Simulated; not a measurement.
MgTe (zinc blende type) under epitaxial strain on (111)

In-plane vectors held, the normal and the atoms relaxed at PBE; strains carry about 0.1 % of mesh error. Materials are held in the type named, stable or not.

Methods: PBE (plane waves to 420 eV, PAW); PBE with spin-orbit coupling (plane waves to 420 eV, PAW); HSE06 (plane waves to 420 eV, PAW); HSE06 with spin-orbit coupling (plane waves to 420 eV, PAW). Geometries and values that name no level are of the first. Values not marked SOC have no spin–orbit coupling. HSE06 ran on meshes of its own (6×6×2); its edges and gaps are taken over the mesh and over extra points off it, mostly where PBE has its edges.

```json
[
 {"in-plane lattice of": "ZnTe", "strain a1 (%)": "-5.07", "strain a2 (%)": "-5.07", "strain along the normal (%)": "+4.00", "PBE gap (eV)": "2.20", "HSE06 gap (eV)": "–", "HSE06+SOC gap (eV)": "–"},
 {"in-plane lattice of": "CdSe", "strain a1 (%)": "-4.82", "strain a2 (%)": "-4.82", "strain along the normal (%)": "+3.81", "PBE gap (eV)": "2.22", "HSE06 gap (eV)": "3.05", "HSE06+SOC gap (eV)": "–"},
 {"in-plane lattice of": "HgSe", "strain a1 (%)": "-3.83", "strain a2 (%)": "-3.83", "strain along the normal (%)": "+3.01", "PBE gap (eV)": "2.28", "HSE06 gap (eV)": "3.12", "HSE06+SOC gap (eV)": "2.83"},
 {"in-plane lattice of": "CdTe", "strain a1 (%)": "+1.69", "strain a2 (%)": "+1.69", "strain along the normal (%)": "-1.34", "PBE gap (eV)": "2.12", "HSE06 gap (eV)": "2.95", "HSE06+SOC gap (eV)": "2.71"},
 {"in-plane lattice of": "InSb", "strain a1 (%)": "+1.94", "strain a2 (%)": "+1.94", "strain along the normal (%)": "[?]", "PBE gap (eV)": "2.09", "HSE06 gap (eV)": "2.92", "HSE06+SOC gap (eV)": "2.69"},
 {"in-plane lattice of": "HgTe", "strain a1 (%)": "+2.17", "strain a2 (%)": "+2.17", "strain along the normal (%)": "-1.70", "PBE gap (eV)": "2.07", "HSE06 gap (eV)": "2.89", "HSE06+SOC gap (eV)": "2.66"}
]
```

Problem. Complete the blanks.

Solution. 
- InSb, strain along the normal (%): -1.53
